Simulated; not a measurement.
Consider TiPbO3 in the cubic perovskite structure (space group Pm-3m, No. 221; a = 3.9350 Å).

Levels (PAW): r2SCAN (500 eV, no spin-orbit coupling); HSE06 (420 eV, spin-orbit coupling left out).

Its gap is 1.92 eV with r2SCAN and 2.73 eV with HSE06.

Modification: cell and atoms relaxed at P = 30 GPa.

With r2SCAN the gap becomes 1.70 eV.

Question: If the HSE06 correction stayed the same, what would the HSE06 gap be, and what does the HSE06 run give?

Answer: A rigid correction of +0.81 eV gives 2.51 eV. The HSE06 run gives 2.48 eV, so the two effects add to within 0.03 eV.

Higher levels are single points at the geometry relaxed with the first level. HSE06 gaps are upper bounds (no full band path). Spin-orbit coupling is missing from the scalar runs, and it is large for Pb. Each relaxation kept the symmetry of its starting cell; stability was not tested. The cell may lie outside the range where this phase exists. Cells without starting moments had no spin polarisation.
